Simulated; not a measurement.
SrO (Fm-3m) under biaxial stress in (111) (compression positive): electron conductivity mass by PBE, rigid bands (plane waves, PAW, scalar-relativistic). The unloaded cell, whose axes the loads refer to:

```xyz
2
Lattice="0.0000 2.5612 2.5612 2.5612 0.0000 2.5612 2.5612 2.5612 0.0000" Properties=species:S:1:pos:R:3 pbc="T T T"
Sr     0.0000     0.0000     0.0000
O      2.5612     2.5612     2.5612
```

```
biaxial stress in (111) (compression positive) (GPa)  volume per atom (Å³)  electron conductivity mass (mₑ)
----------------------------------------------------  --------------------  -------------------------------
-7.2                                                                 17.76                                ?
-3.6                                                                 17.25                            0.527
-1.8                                                                 17.02                            0.522
0                                                                    16.80                            0.518
1.8                                                                  16.59                            0.515
3.6                                                                  16.39                            0.511
5.4                                                                  16.20                            0.508
```

Task: Fit a straight line to ln(electron conductivity mass) against the load over the rows given, and predict the row at -7.2 GPa.

Result: The means are x̄ = 0.900 GPa and ȳ = -0.6601; Σ(x − x̄)(y − ȳ) = -0.2280 and Σ(x − x̄)² = 56.70, so the slope is -0.402 % per GPa, and the rows given lie within 0.15 % of the line. At -7.2 GPa the line gives 0.534 mₑ; the calculation gives 0.536 mₑ, 0.39 % from it.

Masses are for dilute carriers at 300 K, harmonic means over directions unless an axis is named. Spin-orbit coupling is left out. Stresses and pressures are the targets of the relaxation. The structure type is held at every load. Geometry: cell and atoms relaxed with PBEsol.
